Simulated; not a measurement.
The reference is Bi2Te3 in the Bi2Te3 type structure (space group R-3m, No. 166; a = 4.3871 Å, c = 30.2858 Å (hexagonal axes)).

(Cell as relaxed with PBE-D3(BJ).)

Levels (PAW): PBE-D3(BJ) (420 eV, without spin-orbit coupling); PBEsol-D3(BJ) (420 eV, no SOC).

Each level relaxes its own structure.

| base | PBE-D3(BJ) | PBEsol-D3(BJ) |
|---|---|---|
| volume per atom | 33.65 Å³ | 31.84 Å³ |
| lattice parameter a | 4.387 Å | 4.315 Å |
| band gap | 0.26 eV | 0.18 eV |

Now apply this change: full substitution Bi → Sb; the structure is relaxed again.

```tsv
quantity	PBE-D3(BJ)	PBEsol-D3(BJ)
shortest interatomic distance	3.005 Å	2.974 Å
c/a ratio	6.973	6.930
```

PBE-D3(BJ)'s shortest interatomic distance lies 0.031 Å above PBEsol-D3(BJ)'s (1.0 %); PBE-D3(BJ)'s c/a ratio lies 0.043 above PBEsol-D3(BJ)'s. Neither level is exact; PBEsol-D3(BJ) is the comparison here, not a measurement.

With Bi, Sb and Te present, leaving out spin-orbit coupling can change the band edges. No phonon test of stability was made. All final runs are without spin polarisation. The zero or small gap of Sb2Te3 and Bi2Te3 can change with the level of theory.
